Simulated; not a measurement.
How the smallest direct gap on the k points sampled of antifluorite Na2Te moves with the method

No measured value is used here.

```tsv
level (code)	value (eV)	cell (Å³/atom)
LDA+SOC	1.58	32.81
PBEsol+SOC	1.78	31.74
r²SCAN+SOC	2.44	32.14
r²SCAN0	3.77	32.81
G0W0@r²SCAN	3.82 ± 0.002	32.81
```

Computed values are for a static lattice. Spin–orbit coupling is included only where a level's name says +SOC; with heavier elements it mostly lowers gaps and can invert bands.  A ± on a computed value is a rough bar: the spread of its extrapolation, a floor set from checks against published values, or a statistical error. Values are at a fixed cell, not relaxed at this level and not confirmed as the measured one; PBEsol+SOC at the level's own equilibrium cell; r²SCAN+SOC at the level's own relaxed cell. Cutoffs and k meshes differ between the levels. The program's density-functional and Hartree–Fock values are scalar-relativistic unless marked +SOC, with PAW data made under PBE.

The program is an electronic-structure code.
